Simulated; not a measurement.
## KI: response to strain

Consider KI in the rock salt structure (space group Fm-3m, No. 225; a = 7.1824 Å).

Strains are applied to the cell and any free atomic positions relax.

Calculations: PBE (PAW; 420 eV plane waves; no spin-orbit coupling).

Notes on the quantities. energy relative to the base: free energy F.

| variant | width of the top valence band | energy relative to the base | electron mass |
|---|---|---|---|
| base | 0.54 eV | 0 meV/atom | 0.34 mₑ (at Γ) |
| isotropic strain −3.00 % | 0.65 eV | +14 meV/atom | 0.32 mₑ (at Γ) |
| isotropic strain −2.50 % | 0.63 eV | +9.5 meV/atom | 0.33 mₑ (at Γ) |
| isotropic strain −2.00 % | 0.61 eV | +5.9 meV/atom | 0.33 mₑ (at Γ) |
| isotropic strain −1.50 % | 0.59 eV | +3.3 meV/atom | 0.33 mₑ (at Γ) |
| isotropic strain −1.00 % | 0.58 eV | +1.4 meV/atom | 0.33 mₑ (at Γ) |
| isotropic strain −0.50 % | 0.56 eV | +0.3 meV/atom | 0.34 mₑ (at Γ) |
| isotropic strain +0.50 % | 0.53 eV | +0.3 meV/atom | 0.34 mₑ (at Γ) |
| isotropic strain +1.00 % | 0.51 eV | +1.3 meV/atom | 0.35 mₑ (at Γ) |
| isotropic strain +3.00 % | … | … | … |

**Question.** Some entries are withheld; estimate them.

**Answer.** 
- isotropic strain +3.00 %, width of the top valence band: 0.45 eV
- isotropic strain +3.00 %, energy relative to the base: +11 meV/atom
- isotropic strain +3.00 %, electron mass: 0.36 mₑ (at Γ)

With I present, leaving out spin-orbit coupling can change the band edges. The levels and masses belong to the bands next to the band gap. Masses are band curvatures over ±0.01 Å⁻¹ around the edge. Whether these cells are dynamically stable was not tested.
